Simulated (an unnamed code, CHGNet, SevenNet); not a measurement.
# GeS2 (I-42d, No. 122, 6 atoms in the cell; start COD 1528803): properties by level of theory

```
level (code)           lattice constant a (Å)  c axis length (Å)
---------------------  ----------------------  -----------------
CHGNet 0.3.0                            5.518              9.450
SevenNet-0                              5.767              9.048
SevenNet-l3i5                           5.758              9.172
r²SCAN+rVV10 (unnamed code)                   5.546              9.093
```

Caveats: the relaxation could not lower the start's symmetry, so the cell can be a saddle point above a distorted one (CHGNet 0.3.0, SevenNet-0, SevenNet-l3i5). The unnamed code's density-functional and Hartree–Fock values are scalar-relativistic unless marked +SOC, with PAW data made under PBE.

Computed values are for the static lattice.

The unnamed code is a quantum-chemistry and plane-wave program.
